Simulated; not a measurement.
**Step by step: surface energy of the Si(111) slab, the mean of its two faces**

Subject: the surface energy of the Si(111) slab, the mean of its two faces. Reaction: 4 Si (diamond) → cell A.

A: a slab of Si (diamond, Fd-3m) cut along (111), 4 atoms, hexagonal cell of 3.87 Å (13.0 Å²), symmetry P-3m1, 3.9 Å thick under 16 Å of vacuum, in-plane vectors held at the crystal's; planes from bottom to top: Si × 4; all atoms within 0.5 Å of the crystal's sites, so no reconstruction, which faces of such crystals often take at lower energy; only two bilayers thick, so the two faces interact and the result is this thin slab's, not the converged surface energy of a thick crystal; spin state with PBE: run without spin.

The program with PAW potentials; structures come from PBE relaxations, nuclei static, no net charge. The program runs with its default PAW set. Other levels take these structures. The lattices are those relaxed with PBE, so at other levels the solids can be strained, which adds to the spread. A dispersion term (D3(BJ), or D4 for r2SCAN) was computed beside these levels and is taken off wherever the name lacks it.

Total energies of the cells in eV, at zero smearing width. They compare only within one column; the weights balance every element.

```csv
cell,atoms,weight,r2SCAN,PBE+D3(BJ)
A: Si(111) slab,4,+1,-2553.96712,-2542.19909
Si (diamond),2,−2,-1278.12961,-1272.23407
```

r2SCAN: (-2553.96712) − 2 × (-1278.12961) = 2.2921 eV; dividing by 2 × 12.956 Å² and converting at 16.022 J/m² per eV/Å² gives 1.42 J/m².

PBE+D3(BJ): (-2542.19909) − 2 × (-1272.23407) = 2.2691 eV; dividing by 2 × 12.956 Å² and converting at 16.022 J/m² per eV/Å² gives 1.40 J/m².
